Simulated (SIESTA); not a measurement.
SIESTA run on Zr2HC (P3m1, 4 atoms in the cell): self-consistent single point.

Method of the run: SIESTA 5.4.2 with GGA PBEsol with spin-orbit coupling, numerical atomic orbitals DZP, PseudoDojo PBEsol fully relativistic norm-conserving potentials (rewritten from UPF to PSML).

```xyz
4
Lattice="3.3419 0.0000 0.0000 -1.6710 2.8942 0.0000 0.0000 0.0000 5.4651" Properties=species:S:1:pos:R:3 pbc="T T T"
Zr     0.0000     0.0000     4.1850
Zr     0.0000     1.9295     1.2828
H      0.0000     0.0000     2.1187
C      1.6710     0.9647     5.4423
```

Reference input (self-consistent single point, DFT, GGA PBEsol, numerical atomic orbitals DZP, PseudoDojo PBEsol standard norm-conserving potentials (rewritten from UPF to PSML)): XC.functional = GGA; XC.authors = PBEsol; potentials = PseudoDojo PBEsol standard; PAO.BasisSize = DZP; PAO.EnergyShift = 0.01 Ry; MeshCutoff = 300 Ry; kgrid.MonkhorstPack = 13 13 7; OccupationFunction = FD; ElectronicTemperature = 1160.45 K; MaxSCFIterations = 150; SCF.Mixer.Method = Pulay; SCF.Mixer.Weight = 0.25. This run's input differs from it in these lines:

```diff
@@ -1,2 +1,2 @@
-# files in the folder: Zr.psml H.psml C.psml (PseudoDojo PBEsol standard)
+# files in the folder: Zr.psml H.psml C.psml (PseudoDojo PBEsol fully relativistic)
 SystemName  Zr2HC
@@ -37,2 +37,9 @@
 ElectronicTemperature        1160.45 K
+Spin                         spin-orbit
+%block DM.InitSpin
+  1 0.00 0.00 0.00
+  2 0.00 0.00 0.00
+  3 0.00 0.00 0.00
+  4 0.00 0.00 0.00
+%endblock DM.InitSpin
```

Output, abridged:

```
        iscf     Eharris(eV)        E_KS(eV)     FreeEng(eV)     dDmax    Ef(eV) dHmax(eV)
   scf:    1    -2902.960959    -2927.964978    -2928.048653  0.862345 -5.276598 10.922721
     spin moment: {S} , |S| = {    0.00000    0.00000    0.00000 }     0.00000
   scf:    2    -2934.992321    -2933.726543    -2933.802090  0.102528 -5.662537  2.638542
     spin moment: {S} , |S| = {    0.00000   -0.00000    0.00000 }     0.00000
   scf:    3    -2934.197668    -2934.016265    -2934.098615  0.020794 -5.689168  1.417391
     spin moment: {S} , |S| = {   -0.00000   -0.00000    0.00000 }     0.00000
   [... lines left out ...]
     spin moment: {S} , |S| = {   -0.00000    0.00000   -0.00000 }     0.00000
   scf:    7    -2934.120406    -2934.120407    -2934.206183  0.001460 -5.840436  0.041054
     spin moment: {S} , |S| = {   -0.00000   -0.00000   -0.00000 }     0.00000
   scf:    8    -2934.120495    -2934.120493    -2934.206265  0.000492 -5.839531  0.001411
     spin moment: {S} , |S| = {    0.00000   -0.00000    0.00000 }     0.00000
   scf:    9    -2934.120508    -2934.120499    -2934.206266  0.000045 -5.839637  0.000906
     spin moment: {S} , |S| = {   -0.00000    0.00000   -0.00000 }     0.00000
SCF Convergence by DM+H criterion
max |DM_out - DM_in|         :     0.0000454857
max |H_out - H_in|      (eV) :     0.0009056895
SCF cycle converged after 9 iterations

Using DM_out to compute the final energy and forces

siesta: E_KS(eV) =            -2934.1205

siesta: E_KS - E_eggbox =     -2934.1205

siesta: Atomic forces (eV/Ang):
     1    0.000021   -0.000012    0.093215
     2    0.000007   -0.000004   -0.066801
     3    0.000001   -0.000000    0.039268
     4   -0.000029    0.000017   -0.062784
   Tot    0.000000   -0.000000    0.002898
   Max    0.093215
   Res    0.039407    sqrt( Sum f_i^2 / 3N )
   Max    0.093215    constrained

Stress tensor Voigt[x,y,z,yz,xz,xy] (kbar):       47.84       47.85       47.94       -0.00        0.00        0.01
(Free)E + p*V (eV/cell)    -2935.7858
   [... lines left out ...]
siesta: FreeEng =     -2934.206266
   [... lines left out ...]
siesta:     0.029858    0.000006    0.000000
siesta:     0.000006    0.029865   -0.000000
siesta:     0.000000   -0.000000    0.029923

siesta: Cell volume =         52.858916 Ang**3

siesta: Pressure (static):
siesta:                Solid            Molecule  Units
siesta:          -0.00032546         -0.00032796  Ry/Bohr**3
siesta:          -0.02988211         -0.03011193  eV/Ang**3
siesta:         -47.87642186        -48.24463246  kBar
```

The run converged in 9 iterations. Against the reference run the pressure goes from -4.65 to -4.79 GPa and the largest force hardly changes (0.092 to 0.093 eV/Å).

The starting cell comes from a database of computed structures (which also holds hypothetical and non-ambient phases and stackings), without a prior relaxation at this level. Values carry the incompleteness of an atom-centred basis. With a pressure of about -5 GPa the cell is away from its equilibrium volume at this level.

Cost on one core of a shared machine: roughly 3 min.
